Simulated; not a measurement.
```
Ti3C14
1.0
    5.05054     0.00211     0.06436
    2.52638     4.36905    -0.20246
    2.72897    -0.38048    23.60529
C Ti
56 12
Direct
  0.08622   0.43502   0.99591
  0.74055   0.17609   0.02481
  0.19267   0.60163   0.02322
  0.77031   0.46621   0.02450
  0.18172   0.09714   0.08941
  0.67573   0.11667   0.08811
  0.17153   0.60759   0.08747
  0.68414   0.58943   0.08854
  0.82319   0.78131   0.10835
  0.32974   0.77388   0.10962
  0.83250   0.27416   0.11357
  0.32506   0.27861   0.10914
  0.77365   0.80360   0.17550
  0.27748   0.79873   0.17615
  0.77646   0.30104   0.17769
  0.27526   0.30350   0.17592
  0.42519   0.47608   0.19861
  0.92507   0.47819   0.19816
  0.42435   0.97725   0.19766
  0.92586   0.97498   0.19827
  0.37285   0.50132   0.26421
  0.87341   0.50263   0.26396
  0.37315   0.00177   0.26376
  0.87368   0.00015   0.26412
  0.02265   0.17676   0.28576
  0.52266   0.17603   0.28599
  0.02265   0.67613   0.28621
  0.52267   0.67671   0.28573
  0.97079   0.20166   0.35169
  0.47077   0.20097   0.35191
  0.97081   0.70087   0.35190
  0.47086   0.70143   0.35139
  0.61994   0.87505   0.37366
  0.12079   0.87613   0.37337
  0.61973   0.37759   0.37354
  0.12032   0.37594   0.37394
  0.56823   0.89947   0.43945
  0.06851   0.90128   0.43892
  0.56773   0.40280   0.43940
  0.06891   0.40057   0.44011
  0.21608   0.57940   0.46157
  0.71957   0.57458   0.46218
  0.21767   0.07368   0.46172
  0.71776   0.07612   0.45979
  0.16376   0.60440   0.52833
  0.66970   0.59746   0.52927
  0.16670   0.09857   0.52862
  0.66197   0.10293   0.52375
  0.81428   0.26386   0.54970
  0.31394   0.27766   0.54695
  0.80781   0.78922   0.54956
  0.32367   0.77011   0.55089
  0.73398   0.21982   0.61307
  0.42457   0.93032   0.64579
  0.71657   0.91577   0.61348
  0.30298   0.77810   0.61578
  0.64676   0.54981   0.68570
  0.25109   0.38101   0.63566
  0.95607   0.97873   0.68116
  0.31045   0.05934   0.75390
  0.07840   0.65002   0.76776
  0.66936   0.27391   0.79362
  0.62119   0.74980   0.85905
  0.18560   0.34206   0.88341
  0.02526   0.93543   0.86868
  0.21280   0.99888   0.99693
  0.80195   0.81725   0.96516
  0.54322   0.40368   0.95294
```

The first 56 atoms are the substrate (C-dia), the rest the film (Ti).

Level of theory: PBE (plane waves to 420 eV, PAW). Spin–orbit coupling is left out; the runs are not spin-polarised; PBE gaps are too small against experiment. Its k-point mesh 6×6×1, Fermi–Dirac width 0.05 eV.

Q: Describe the bonding at the interfaces and give the barriers.

A: A periodic stack without vacuum, hcp Ti (0 0 1) on diamond (1 1 1) (film strained to the substrate, started from cuts of the bulks and a machine-learned relaxation): substrate slab C56, film Ti12, surface cells [[-2, 2], [-2, 0]] and [[-2, -1], [-1, -2]], film strained by -0.8 and -0.8 %, outermost planes C/C and Ti/Ti as cut, which need not be the usual terminations and can put a slab off its formula.
interface area: 22.1 Å²
period: 23.51 Å
gaps between the outermost planes at the two interfaces: -0.24 and -0.02 Å
C–Ti contacts across the interfaces within 1.22 times the sum of covalent radii: 30, mean 2.27 Å
hole barrier (PBE, at the middle of a substrate layer that carries a field): 0.15 eV
electron barrier (PBE, at the middle of a substrate layer that carries a field): 3.98 eV
slope of the mean potential energy in the substrate: -1.2 MV/cm × e
